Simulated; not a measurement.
An input (PBE, PAW, 420 eV (scalar-relativistic without spin-orbit coupling), earlier PAW set):

Input:
```yaml
crystal:
  lattice:
    - [3.6556789509, 0, 0]
    - [1.8278394755, 3.1659108396, 0]
    - [0, 0, 20.6787983848]
  atoms:
    - { symbol: Y, position: [0.6666666667, 0.6666666667, 0.3626903198] }
    - { symbol: Y, position: [0.3333333333, 0.3333333333, 0.5] }
    - { symbol: Y, position: [0.6666666667, 0.6666666667, 0.6373096802] }
basis: { ecutwfc: 420, ecutrho_ratio: 4, xc_grid: 2, fft_grid_basis: typed }
kpoints: { mp_grid: { grid: [15, 15, 1] } }
hamiltonian:
  xc: pbe
  dispersion: none
  pseudopotentials: { paw: { folder: ./paw }, kind: paw }
scf: { occupations: { method: fermi_dirac, width: 0.05 }, convergence: { dr2_threshold: 0.0000000003 } }
relax: { f_tol: 0.01, max_steps: 50 }
output: { forces: true, stress: true }
checkpoint: { write: state.ck, write_every: 1000 }
```

Question: Which symmetry and how many k-points will the program report, and about how many plane waves at Γ?

Answer: Space group P-6m2 (ITA 187) with 12 operations, k-points 27 of 225, and 4593 plane waves at Γ.

Whether these cells are dynamically stable was not tested. All final runs are without spin polarisation. The cell was made from Y in the hcp (Mg type) structure (space group P6_3/mmc, No. 194) by this change: a free-standing slab of 3 layers (3 atoms, 1 a layer) is cut normal to the z axis, with 15 Å of vacuum and the in-plane cell held at bulk.
